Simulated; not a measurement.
# Response to strain in Zr

Take Zr in the hcp (Mg type) structure (space group P6_3/mmc, No. 194; a = 3.2304 Å, c = 5.1788 Å; relaxed with 0.1 eV smearing) as the base. Axes: x lies along a and z along c of the hexagonal cell.

Strains are applied to the cell and any free atomic positions relax; under biaxial strain the out-of-plane vector relaxes too; under stress the whole cell relaxes.

Level of theory: PBE, PAW, cutoff 420 eV, no spin-orbit coupling.

Notes on the quantities. pressure: mean of the normal stresses, compression positive.

```json
[
 {"change": "base", "volume per atom": "23.40 Å³", "pressure": "0.0 GPa"},
 {"change": "biaxial strain −2.47 %, plane normal [001], relaxed out of plane", "volume per atom": "22.76 Å³", "pressure": "2.5 GPa"},
 {"change": "biaxial strain −0.70 %, plane normal [001], relaxed out of plane", "volume per atom": "23.21 Å³", "pressure": "[?]"},
 {"change": "biaxial strain +0.90 %, plane normal [001], relaxed out of plane", "volume per atom": "23.66 Å³", "pressure": "-0.9 GPa"},
 {"change": "isotropic strain −0.77 %", "volume per atom": "22.87 Å³", "pressure": "2.2 GPa"},
 {"change": "uniaxial strain ε_yy = +4.80 %", "volume per atom": "24.52 Å³", "pressure": "-4.0 GPa"},
 {"change": "tensor shear ε_yz = −1.20 %", "volume per atom": "23.40 Å³", "pressure": "0.0 GPa"},
 {"change": "tensor shear ε_xz = −0.76 %", "volume per atom": "23.40 Å³", "pressure": "0.0 GPa"},
 {"change": "tensor shear ε_xy = +1.41 %", "volume per atom": "23.40 Å³", "pressure": "0.0 GPa"},
 {"change": "uniaxial stress, 0.5 GPa compression along x", "volume per atom": "[?]", "pressure": "–"}
]
```

Task: Some entries are withheld; estimate them.

Result: 
- biaxial strain −0.70 %, plane normal [001], relaxed out of plane, pressure: 0.7 GPa
- uniaxial stress, 0.5 GPa compression along x, volume per atom: 23.36 Å³

Beyond what the load breaks, stability against distortions was not tested. The final runs are not spin-polarised.
